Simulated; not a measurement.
```
CELL_PARAMETERS angstrom
      3.97980     0.00000     0.00000
      0.00000     3.97980     0.00000
      0.00000     0.00000     3.97980
ATOMIC_POSITIONS crystal
  Tl 0.00000 0.00000 0.00000
  Br 0.50000 0.50000 0.50000
```

Levels: band masses from the program with PBE+D3BJ with spin-orbit coupling, rigid bands; dielectric response from r2SCAN+D4.

Estimate the Fröhlich constants and the polar-limited mobilities at 300 K.

electrons: mass 0.32 mₑ, α = 2.9, about 31 cm²/(V·s) by Feynman's variational polaron with Hellwarth and Biaggio's mobility; holes: mass 0.43 mₑ, α = 3.4, about 18.8 cm²/(V·s) by Feynman's variational polaron with Hellwarth and Biaggio's mobility (ε∞ 5.5, static ε 53, LO 13.5 meV).

Model: isotropic Fröhlich coupling of one parabolic band to one effective longitudinal optical (LO) phonon, from the dielectric constants and phonon modes at the zone centre, chosen so that α equals the sum over the polar modes. Acoustic, nonpolar, intervalley and impurity scattering are left out, and they lower the mobility further; with several valleys or bands the averaged mass is a rough stand-in. Semilocal functionals tend to overestimate ε∞, which makes α low and the mobility high.
